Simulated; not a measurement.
Input:

```
CELL_PARAMETERS angstrom
      8.36046     0.00000     0.00000
      0.00000     8.36046     0.00000
      4.18023    -4.18023     5.59730
ATOMIC_POSITIONS crystal
  Bi 0.00000 0.00000 0.00000
  Ag 0.50000 0.50000 0.00000
  Cs 0.75000 0.75000 0.50000
  Cs 0.25000 0.25000 0.50000
  Br 0.24557 0.75443 0.00000
  Br 0.24557 0.24557 0.00000
  Br 0.75443 0.24557 0.00000
  Br 0.75443 0.75443 0.00000
  Br 0.74240 0.25760 0.51521
  Br 0.25760 0.74240 0.48479
```

No spin polarisation.

Level of theory: PBE (plane waves to 420 eV, PAW, no spin-orbit coupling). Γ-centred 5×5×5 mesh, Fermi–Dirac width 0.05 eV.

### Question
Predict the gap character.

### Answer
Indirect, M → N.

### Question
Estimate the band gap.

### Answer
1.22 eV.

Spin-orbit coupling, missing from the scalar runs, can matter with Bi. The cells carry an imposed strain or load. No phonon test of stability was made. The cell was made from Cs2AgBiBr6 (space group Fm-3m, No. 225) by this change: biaxial strain +3.00 %, plane normal [001], relaxed out of plane.

The program is a quantum-chemistry and plane-wave code.
